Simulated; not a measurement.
Consider a (110) superlattice of 3 layers of NaI and 11 of KCl (both in the rock salt type), in-plane lattice that of KCl; the cell holds Na3I3K11Cl11.

These are PBE (plane waves to 420 eV, PAW) values and carry that method's errors. Spin–orbit coupling is left out; PBE gaps are too small against experiment; with elements this heavy it can move edges by tenths of an eV. Its k-point mesh 5×4×1, Fermi–Dirac width 0.01 eV.

Question: Predict its period and gap.

Answer: The period is 31.97 Å and the in-plane lattice vectors, held at those of KCl, are 4.511 and 6.38 Å. The strain of bulk NaI held on this lattice, in plane and along the normal is -2.30 %, then +1.85 %. The PBE gap of the superlattice over the mesh and listed points off it is 3.40 eV.
